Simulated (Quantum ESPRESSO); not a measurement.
Checking a run of Quantum ESPRESSO on PbO2 (Pbcn, 12 atoms in the cell). The aim is a self-consistent single point with DFT, PBEsol, plane waves, GBRV 1.5 ultrasoft (PBESOL) pseudopotentials.

Cell that was meant: a = 4.9470 Å, b = 5.9510 Å, c = 5.4970 Å, α = 90.00°, β = 90.00°, γ = 90.00°.

Part of the input:

```fortran
O     0.2760000000    0.5900000000    0.9250000000
K_POINTS {automatic}
4 3 4  0 0 0
CELL_PARAMETERS {bohr}
   4.9470006381     0.0000000000     0.0000000000
   0.0000000000     5.9510007898     0.0000000000
   0.0000000000     0.0000000000     5.4969997575
```

The program printed (abridged):

```
     Message from routine setup:
     using ibrav=0 with symmetry is DISCOURAGED, use correct ibrav instead
     G-vector sticks info
   [... lines left out ...]
        k(    2) = (   0.0000000   0.0000000   0.2249864), wk =   0.0833333
        k(    3) = (   0.0000000   0.0000000  -0.4499728), wk =   0.0416667
   [... 15 lines left out ...]

     Dense  grid:     7749 G-vectors     FFT dimensions: (  24,  30,  30)

     Smooth grid:     5471 G-vectors     FFT dimensions: (  20,  24,  24)

     Initial potential from superposition of free atoms

     starting charge     103.9915, renormalised to     104.0000

     negative rho (up, down):  1.834E-02 0.000E+00
     Self-consistent Calculation

     iteration #  1     ecut=    40.00 Ry     beta= 0.70

     negative rho (up, down):  1.041E-01 0.000E+00

     total energy              =    -810.42237534 Ry
     estimated scf accuracy    <      15.66338611 Ry

     iteration #  2     ecut=    40.00 Ry     beta= 0.70

     negative rho (up, down):  1.551E-01 0.000E+00

     total energy              =    -814.02047563 Ry
     estimated scf accuracy    <       0.50883678 Ry

     iteration #  3     ecut=    40.00 Ry     beta= 0.70

     negative rho (up, down):  1.881E-01 0.000E+00

     total energy              =    -814.10983658 Ry
     estimated scf accuracy    <       0.01292997 Ry

   [... 4 blocks of this kind left out ...]

     iteration #  8     ecut=    40.00 Ry     beta= 0.70

     negative rho (up, down):  2.010E-01 0.000E+00

     total energy              =    -814.11473866 Ry
     estimated scf accuracy    <          7.9E-10 Ry

     iteration #  9     ecut=    40.00 Ry     beta= 0.70

     negative rho (up, down):  2.010E-01 0.000E+00
     End of self-consistent calculation

     the Fermi energy is   100.1750 ev

!    total energy              =    -814.11473866 Ry
     estimated scf accuracy    <          3.6E-11 Ry
     smearing contrib. (-TS)   =       0.00049427 Ry
     internal energy E=F+TS    =    -814.11523292 Ry

     convergence has been achieved in   9 iterations

     negative rho (up, down):  2.010E-01 0.000E+00

     Forces acting on atoms (cartesian axes, Ry/au):

     atom    1 type  1   force =     0.00000000    4.62727222    0.00000000
     atom    2 type  1   force =    -0.00000000   -4.62727222    0.00000000
     atom    3 type  1   force =     0.00000000   -4.62727222    0.00000000
     atom    4 type  1   force =     0.00000000    4.62727222    0.00000000
   [... lines left out ...]
     Total force =    12.310684     Total SCF correction =     0.000019
   [... lines left out ...]

     negative rho (up, down):  2.010E-01 0.000E+00
          total   stress  (Ry/bohr**3)                   (kbar)     P=   136894.13
   0.86095503   0.00000000   0.00000000       126650.86        0.00        0.00
   0.00000000   0.92011940   0.00000000            0.00   135354.24        0.00
   0.00000000   0.00000000   1.01068770            0.00        0.00   148677.29

   JOB DONE.
```

Q: Is this run sound? If not, what is wrong?

A: The run is not sound. The fault is this: cell lengths typed in angstrom where bohr is read. 1 bohr is 0.529 Å, so a mix-up scales every length by 1.89 or 0.529 and the volume by 6.75 or 0.148. To fix it, give the lengths in the unit that the key or card expects. The run converged in 9 iterations without an error; against the sound input the free energy rises by 112 eV/atom, the pressure goes from 3.51 to 13690 GPa and the largest force goes from 0.958 to 119.0 eV/Å.

An input that runs soundly differs in these lines (not the only fix; some lines may just follow from the change or write a value another way):
```diff
-CELL_PARAMETERS {bohr}
-   4.9470006381     0.0000000000     0.0000000000
-   0.0000000000     5.9510007898     0.0000000000
-   0.0000000000     0.0000000000     5.4969997575
+CELL_PARAMETERS {angstrom}
+   4.9470000000     0.0000000000     0.0000000000
+   0.0000000000     5.9510000000     0.0000000000
+   0.0000000000     0.0000000000     5.4970000000
```

With that input, the run converged in 12 iterations: free energy E − TS -12421.5148 eV; Fermi level (on the code's own zero) 8.66 eV; pressure 3.51 GPa; largest force (vector length) 0.958 eV/Å (DFT, PBEsol, plane waves, GBRV 1.5 ultrasoft (PBESOL) pseudopotentials).

On the sound input: the starting cell comes from a database of published, mostly measured structures (it also holds non-ambient and calculated ones), without a prior relaxation at this level. With a pressure of about 4 GPa the cell is away from its equilibrium volume at this level. The run gives no clean gap (levels at the Fermi energy touch, overlap or are partly filled at this smearing), which alone does not show that the compound is a metal. Without a gap this mesh is coarse (it stands for a supercell whose shortest vector is 18 Å).
